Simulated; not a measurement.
Start from SnO2 in the rutile structure (space group P4_2/mnm, No. 136).

```xyz
6
Lattice="4.7599 0.0000 0.0000 0.0000 4.7599 0.0000 0.0000 0.0000 3.2008" Properties=species:S:1:pos:R:3 pbc="T T T"
Sn     2.3800     2.3800     1.6004
Sn     0.0000     0.0000     0.0000
O      1.4561     1.4561     0.0000
O      3.3038     3.3038     0.0000
O      3.8361     0.9238     1.6004
O      0.9238     3.8361     1.6004
```

Cartesian axes are those of the cell as printed.

The values are results of r2SCAN (PAW, no spin-orbit coupling), not measurements.

Strains are applied to the cell and any free atomic positions relax; under biaxial strain the out-of-plane vector relaxes too.

One change was made to it. Results:

```tsv
quantity	base	after
width of the top valence band	1.26 eV	1.28 eV
electron mass	0.19 mₑ along c, 0.22 mₑ across (at Γ)	0.20 mₑ along c, 0.23 mₑ across (at Γ)
valence-band top at Γ (three highest levels, from the VBM)	0.00, -0.77, -0.77 eV	0.00, -0.72, -0.72 eV
```

Question: Name the change that was made.
A. isotropic strain −5.47 %
B. isotropic strain +2.65 %
C. biaxial strain −2.70 %, plane normal [001], relaxed out of plane

Answer: C, biaxial strain −2.70 %, plane normal [001], relaxed out of plane. For comparison, the electron mass in the other runs: isotropic strain +2.65 % gives 0.16 mₑ along c, 0.18 mₑ across (at Γ); isotropic strain −5.47 % gives 0.27 mₑ along c, 0.32 mₑ across (at Γ).

The levels and masses belong to the bands next to the band gap. Effective masses come from finite differences of ±0.01 Å⁻¹. No phonon test of stability was made. The base started in Pnnm and relaxed to P4_2/mnm at this level.
